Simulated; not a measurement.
```xyz
16
Lattice="0.0000 4.2634 4.2634 4.2634 0.0000 4.2634 4.2634 4.2634 0.0000" Properties=species:S:1:pos:R:3 pbc="T T T"
Al    -0.0001     0.0000     0.0000
Al     2.1317     2.1317    -0.0001
Ti     2.1316     0.0001     2.1316
Al     4.2634     2.1316     2.1317
Al    -0.0001     2.1317     2.1317
Al     2.1317     4.2633     2.1317
Al     2.1317     2.1316     4.2634
Al     4.2634     4.2634     4.2634
C      2.1317     2.1458     2.1317
C      4.2493     4.2634     2.1317
C      4.2634     2.1317     4.2634
C      6.3951     4.2634     4.2775
C      2.1317     4.2634     4.2493
C      4.2634     6.3951     4.2634
C      4.2775     4.2634     6.3951
C      6.3951     6.3810     6.3951
```

The mixing enthalpy is taken against the end members in the rock salt type (which need not be the stable form of AlC), relaxed in the same cell and mesh.

All values below come from r2SCAN (plane waves to 500 eV, PAW). Spin–orbit coupling is left out; the runs are not spin-polarised. Its k-point mesh 6×6×6, Fermi–Dirac width 0.05 eV.

Work out the composition, order, volume and bond lengths of this alloy from the relaxed cell above, and estimate its mixing enthalpy.

A 16-atom cell of (Ti,Al)C started in the rock salt structure, site fractions Ti 0.125, Al 0.875, short-range order -0.14 in the first shell of the mixed sites (0 is random, a negative value favours unlike neighbours), space group Fm-3m at the end, an ordered arrangement that its symmetry holds.
The volume per atom comes out as 9.69 Å³. The Al–C bonds is 2.130 Å on average, from 2.118 to 2.132 (42). The C–Ti bonds is 2.146 Å on average, from 2.146 to 2.146 (6) and the mixing enthalpy per site of the mixed sublattice is 98 meV. The departure of the mean lattice parameter from Vegard's line comes out as under 0.15 %.
